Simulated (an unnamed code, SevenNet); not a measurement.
For SnF4 (I4/mmm, No. 139), the machine-learned potential SevenNet-l3i5 (trained on PBE and PBE+U data) gives:

- lattice constant a: 4.157 Å
- c axis length: 8.592 Å

Question: What does r²SCAN+rVV10 (unnamed code, PAW) give for the same quantities?

Answer: 
- lattice constant a: 4.062 Å (decreases by 2.3 %)
- lattice parameter c: 7.671 Å (falls by 11 %)

Changes are worked out from the printed values.

Unless a cell is named, each level is at its own relaxed cell (SevenNet-l3i5 14.85, r²SCAN+rVV10 12.66 Å³/atom).

The unnamed code's density-functional and Hartree–Fock values are scalar-relativistic unless marked +SOC, with PAW data made under PBE.
